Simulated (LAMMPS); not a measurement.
Size series of Si (diamond structure), shape wire, heated in steps.

Method: classical MD, pair style tersoff/mod/c, file Si.tersoff.modc, run in LAMMPS.

| atoms | energy above bulk (0 K, before heating) | surface mobile from |
|---|---|---|
| 150 | 0.748 eV/atom | not read (the wire rearranges at the first heating step, 506.1 K, then settles) |
| 534 | 0.482 eV/atom | 1417 K |
| 1110 | 0.314 eV/atom | 1518 K |

Caution (2 of the 3 rows): the potential energy dips on heating as the particle rearranges, so no melting point is read from it.
